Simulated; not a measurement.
Start from SnS₂ in the CdI2 type structure (space group P-3m1, No. 164; a = 3.6694 Å, c = 5.8062 Å; layered, stacked along the Cartesian z axis). Axes: x lies along a and z along c of the hexagonal cell.

Level of theory: DFT with PBE-D3(BJ), PAW potentials and a 420 eV plane-wave cutoff, no spin-orbit coupling.

For the base:

```
Item                             Result
-----------------------------  --------
Shortest interatomic distance   2.583 Å
Band gap                        1.27 eV
Pressure                       0.00 GPa
```

The change: the cell is stretched by 4.16 % along x with no lateral relaxation, atoms relaxed at fixed cell.

What does the calculation give for the shortest interatomic distance, band gap and pressure after the change?

The shortest interatomic distance decreases by 0.013 Å to 2.570 Å; the band gap shrinks by 0.28 eV to 0.99 eV; the pressure (mean of the normal stresses, compression positive) goes from zero to -2.09 GPa.

The cells carry an imposed strain or load. Semilocal Kohn–Sham gaps tend to fall short of experiment. Stability against distortions was not tested.
